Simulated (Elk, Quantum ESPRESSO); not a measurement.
## SmCo5 (P6/mmm, 6 atoms in the cell) computed with different codes at matched settings

Self-consistent single point, at a second geometry (lattice scaled by 0.98). First geometry:

```yaml
crystal:
  lattice:
    - [4.96798, 0.00000, 0.00000]
    - [-2.48399, 4.30240, 0.00000]
    - [0.00000, 0.00000, 3.96287]
  atoms:
    - { symbol: Sm, position: [0.00000, 0.00000, 0.00000], spin: 5.0 }
    - { symbol: Co, position: [0.33333, 0.66667, 0.00000], spin: 3.0 }
    - { symbol: Co, position: [0.66667, 0.33333, 0.00000], spin: 3.0 }
    - { symbol: Co, position: [0.50000, 0.00000, 0.50000], spin: 3.0 }
    - { symbol: Co, position: [0.50000, 0.50000, 0.50000], spin: 3.0 }
    - { symbol: Co, position: [0.00000, 0.50000, 0.50000], spin: 3.0 }
```
(The spins are starting values, not results.)

Shared settings, as Quantum ESPRESSO writes them: occupations = smearing; smearing = fermi-dirac; degauss = 0.0099958 Ry; nspin = 2; K_POINTS = automatic 5 5 6 0 0 0. Potentials and cutoffs stand in the table.

```
code                                                                                                          model  ΔF from the first geometry (meV/atom)  size of the net moment (μB/atom)    cutoff
----------------  -------------------------------------------------------------------------------------------------  -------------------------------------  --------------------------------  --------
Elk               PBEsol, all-electron FP-LAPW, Elk's shipped species files, APW+lo basis with extra local orbitals                                  -20.9                              0.25  rgkmax 8
Quantum ESPRESSO                                               PBEsol, SSSP 1.1.2 efficiency (PBE) pseudopotentials                                  -26.6                              1.15     50 Ry
```

The two codes ended in different magnetic states. In Elk, Sm carries a spin moment of about 5.5 μB, antiparallel to about 1.5 μB on each Co. In Quantum ESPRESSO, Co has about the same moments, but Sm has lost nearly all of its 4f spin moment (0.2 μB left), which is not the state expected of Sm in this compound. So the differences in net moment and ΔF don't compare the codes on one state.

On Elk's run: spin-orbit coupling is off. The magnetic order is the one reached from the typed start; others were not searched systematically. With U or open f shells several self-consistent states can exist. The f electrons are in the valence without U or exact exchange, which can misplace them near the Fermi level. Spin-orbit terms, which matter for f shells, are left out.

The spread over the programs that give each value: ΔF from the first geometry within 5.7 meV/atom; size of the net moment within 0.90 μB/atom.

Elk treats all electrons, but the usual bases taken here (sphere radii, linearisation, local orbitals, empty states) were not tested for convergence, so the values are no reference for the others.

The starting cell comes from a database of computed structures (which also holds hypothetical and non-ambient phases and stackings), without a prior relaxation at this level. For this run, on top of that: lattice scaled by 0.98.

Left out of this page: unnamed code (with a known weakness of the program); FLEUR (failed or unconverged).
